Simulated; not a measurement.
**Formation energy of V_N in Cu3N (Pm-3m): levels of theory**

This concerns the formation energy of V_N in Cu3N (Pm-3m). Reaction: 8 Cu3N (Pm-3m) → cell A + 1/2 N2 (gas).

A: a supercell of 32 sites of Cu3N (Pm-3m) with one empty N site amid 6 Cu; spin state with PBE: run without spin.

The program with PAW potentials; structures come from PBE relaxations, nuclei static, no net charge. The program runs with its default PAW set. Other levels take these structures. The lattices are those relaxed with PBE, so at other levels the solids can be strained, which adds to the spread. Larger cells are relaxed from a start prepared with the learned potential CHGNet, on a coarser mesh till forces fall under 0.03 eV/Å, which some starts already meet. A dispersion term (D3(BJ), or D4 for r2SCAN) was computed beside these levels and is taken off wherever the name lacks it. The d electrons get no Hubbard U. Mesh and cell size may move defect energies by 0.1 eV or more. The value holds for the reservoirs listed; other chemical potentials shift it. Cell A has symmetry Pm-3m and got no random move, so less symmetric positions, which may lie lower, weren't tried.

```csv
Method,value (eV)
PBE,1.03
PBE+D3(BJ),(withheld)
LDA,(withheld)
PBEsol,1.74
RPBE,0.49
```

Complete the blanks.


- PBE+D3(BJ), value (eV): 1.31
- LDA, value (eV): 2.44

The levels span 1.95 eV, from RPBE (0.49) to LDA (2.44).
